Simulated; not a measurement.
The parent structure is Sr$_{3}$Ru$_{2}$O$_{7}$ (space group I4/mmm, No. 139; a = 3.8435 Å, c = 20.6630 Å). This is the idealised tetragonal cell, whose symmetry keeps the RuO$_{6}$ octahedra unrotated; in the real crystal they are rotated about c.

Method: PBEsol, PAW, 420 eV (no spin-orbit coupling).

Base values:

The lattice parameter a comes out as 3.844 Å.

One thing is altered: cell and atoms relaxed at a pressure of 5 GPa.

What does the calculation give for the lattice parameter a after the change?

The lattice parameter a decreases by 0.0321 Å (3.844 Å → 3.811 Å).

Load acts through the strain it causes; cell and atoms are relaxed under it. No phonon test of stability was made. No other phases were tried under pressure. No Hubbard U is applied, and correlation can decide whether such a compound is a metal. All final runs are without spin polarisation.
